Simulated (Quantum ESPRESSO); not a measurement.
Quantum ESPRESSO is run on Mg3H2O4 (P-3m1, 18 atoms in the cell), and the run fails. The aim is a self-consistent single point with DFT, PBEsol, plane waves, GBRV 1.5 ultrasoft (PBESOL) pseudopotentials.

Cell that was meant: a = 3.0303 Å, b = 3.0303 Å, c = 19.2025 Å, α = 90.00°, β = 90.00°, γ = 120.00°.

Part of the input (`&system`, not shown, sets `ibrav = 4`, `celldm(1)` and `celldm(3)`):

```fortran
O     1.515150063    0.874772297   15.629466407
K_POINTS automatic
5 5 1  1 1 1
CELL_PARAMETERS angstrom
    3.03030000     0.00000000     0.00000000
   -1.51515000     2.62431700     0.00000000
    0.00000000     0.00000000    19.20247000
```

Output, abridged:

```
 %%%%%%%%%%%%%%%%%%%%%%%%%%%%%%%%%%%%%%%%%%%%%%%%%%%%%%%%%%%%%%%%%%%%%%%%%%%%%%
     Error in routine cell_base_init (2):
     redundant data for cell parameters
 %%%%%%%%%%%%%%%%%%%%%%%%%%%%%%%%%%%%%%%%%%%%%%%%%%%%%%%%%%%%%%%%%%%%%%%%%%%%%%

     stopping ...
```

**Question.** From the messages shown, name the fault and mend the input.

**Answer.** The fault is the cell or its scale given twice. `ibrav = 4` with `celldm` already defines the lattice, and `CELL_PARAMETERS` gives the same cell again, which the program refuses even though the two agree. To fix it, keep one definition. The program stopped before any SCF iteration.

An input that runs soundly differs in these lines (not the only fix; some lines may just follow from the change or write a value another way):
```diff
-CELL_PARAMETERS angstrom
-    3.03030000     0.00000000     0.00000000
-   -1.51515000     2.62431700     0.00000000
-    0.00000000     0.00000000    19.20247000
```

With that input, the run converged in 11 iterations: free energy E − TS -13807.7307 eV; top of the valence band (on the code's own zero) 5.66 eV; gap on the k-point mesh 4.76 eV; pressure 2.60 GPa; largest force (vector length) 1.083 eV/Å (DFT, PBEsol, plane waves, GBRV 1.5 ultrasoft (PBESOL) pseudopotentials).

On the sound input: the starting cell comes from a database of computed structures (which also holds hypothetical and non-ambient phases and stackings), without a prior relaxation at this level. Forces in this geometry exceed 1 eV/Å. The shifted mesh does not hold Γ, so a gap read on it misses any band edge there.
